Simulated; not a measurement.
Consider AlP in the zinc blende structure (space group F-43m, No. 216; a = 5.507 Å). Axes: x, y, z lie along the cube axes.

The values are results of PBE (PAW; 420 eV plane waves; no spin-orbit coupling), earlier PAW set, not measurements.

A first run, uniaxial strain ε_yy = −0.66 %, gives secant values C11 ≈ 130 GPa and C12 ≈ 63 GPa from its stress. A second run applies biaxial strain +2.16 %, plane normal [001], relaxed out of plane.

Q: What does linear elasticity predict for −ε⊥/ε∥ in the second run, and what does the run give?

A: Linear elasticity: 2 C12/C11 = 0.97. The run gives 1.00; any difference comes from nonlinear terms at these strains and numerical noise.

Stability against distortions was not tested.
